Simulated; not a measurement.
## Carrier doping in C

The parent structure is C in the diamond structure (space group Fd-3m, No. 227; a = 3.560 Å).

Carriers are added at fixed cell with a uniform background; the Fermi–Dirac width is that of 300 K.

Method: r2SCAN (PAW; 500 eV plane waves; without spin-orbit coupling).

Notes on the quantities. Fermi level from band edge: Fermi level relative to the doped band's edge (positive inside the band; to 0.05 eV). Gap character: the band edges are read on sampled k-points; 71 % along Γ–X and 1.27 Å⁻¹ from Γ along ⟨100⟩ denote the same conduction-band valley, not a shift with doping.

```tsv
case	Fermi level from band edge	gap character	gap between the host's bands
undoped	–	indirect, Γ → a point along ⟨100⟩, 1.27 Å⁻¹ from Γ	4.36 eV
electrons 7.0×10^20 cm⁻³	+0.15 eV	indirect, Γ → a point along ⟨100⟩, 1.27 Å⁻¹ from Γ	4.36 eV
electrons 1.5×10^21 cm⁻³	+0.30 eV	indirect, Γ → a point along ⟨100⟩, 1.27 Å⁻¹ from Γ	4.35 eV
electrons 7.0×10^21 cm⁻³	+0.75 eV	indirect, Γ → a point along ⟨100⟩, 1.27 Å⁻¹ from Γ	4.32 eV
electrons 2.0×10^22 cm⁻³	+1.30 eV	indirect, Γ → a point along ⟨100⟩, 1.27 Å⁻¹ from Γ	4.25 eV
holes 7.0×10^20 cm⁻³	+0.20 eV	indirect, Γ → a point along ⟨100⟩, 1.27 Å⁻¹ from Γ	4.37 eV
holes 1.5×10^21 cm⁻³	+0.35 eV	indirect, Γ → a point along ⟨100⟩, 1.27 Å⁻¹ from Γ	4.38 eV
holes 7.0×10^21 cm⁻³	+0.95 eV	indirect, Γ → a point along ⟨100⟩, 1.27 Å⁻¹ from Γ	4.43 eV
holes 2.0×10^22 cm⁻³	+1.75 eV	indirect, Γ → Γ–X (71 % along)	4.54 eV
```

Carriers are added with a uniform compensating background; total energy and stress of such cells depend on the potential's zero and are not compared. Relaxations can't break the symmetry they start with, and stability was not tested.
